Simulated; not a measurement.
**(InSb)11/(CdTe)5 zinc blende (110) superlattice on InSb (the substrate's cell is 0.3 % off cubic on its mesh, so the two in-plane strains differ)**

A (110) superlattice of 11 layers of InSb and 5 of CdTe (both in the zinc blende type), in-plane lattice that of InSb; the cell holds In11Sb11Cd5Te5; the substrate's cell, relaxed on its own mesh, departs from cubic by 0.3 %.

Methods: PBE (plane waves to 420 eV, PAW); r2SCAN (plane waves to 500 eV, PAW). Geometries and values that name no level are of the first. Spin–orbit coupling is left out; with elements this heavy it can move edges by tenths of an eV. Its k-point mesh 7×5×1, Fermi–Dirac width 0.01 eV.

```
Property                                                                                                                    Value
-----------------------------------------------------------------------  --------------------------------------------------------
period                                                                                                                    37.54 Å
in-plane lattice vector                                                                                                   4.696 Å
strain of bulk CdTe held on this lattice, in plane and along the normal                           +0.37 and +0.11 %, then -0.18 %
PBE gap of the superlattice over the mesh and listed points off it       under 0.05 eV, a closing that PBE's small gaps can cause
r2SCAN gap of the superlattice over the mesh and listed points off it                                               under 0.05 eV
```

```
CELL_PARAMETERS angstrom
      4.69647     0.00000     0.00000
      0.00000     6.62475     0.00000
      0.00000     0.00000    37.53564
ATOMIC_POSITIONS crystal
  In 0.00000 0.00445 0.00207
  Sb 0.50000 0.24983 0.99903
  In 0.50000 0.48888 0.06232
  Sb 0.00000 0.73965 0.06253
  In 0.00000 0.99177 0.12489
  Sb 0.50000 0.24207 0.12519
  In 0.50000 0.49188 0.18768
  Sb 0.00000 0.74216 0.18754
  In 0.00000 0.99182 0.25013
  Sb 0.50000 0.24215 0.25022
  In 0.50000 0.49191 0.31275
  Sb 0.00000 0.74226 0.31275
  In 0.00000 0.99182 0.37537
  Sb 0.50000 0.24215 0.37528
  In 0.50000 0.49188 0.43782
  Sb 0.00000 0.74216 0.43796
  In 0.00000 0.99177 0.50061
  Sb 0.50000 0.24207 0.50031
  In 0.50000 0.48888 0.56318
  Sb 0.00000 0.73965 0.56297
  In 0.00000 0.00445 0.62343
  Sb 0.50000 0.24983 0.62647
  Cd 0.50000 0.50682 0.68655
  Te 0.00000 0.76248 0.68833
  Cd 0.00000 0.01927 0.75059
  Te 0.50000 0.26756 0.75055
  Cd 0.50000 0.51747 0.81275
  Te 0.00000 0.76675 0.81275
  Cd 0.00000 0.01927 0.87491
  Te 0.50000 0.26756 0.87495
  Cd 0.50000 0.50682 0.93895
  Te 0.00000 0.76248 0.93718
```
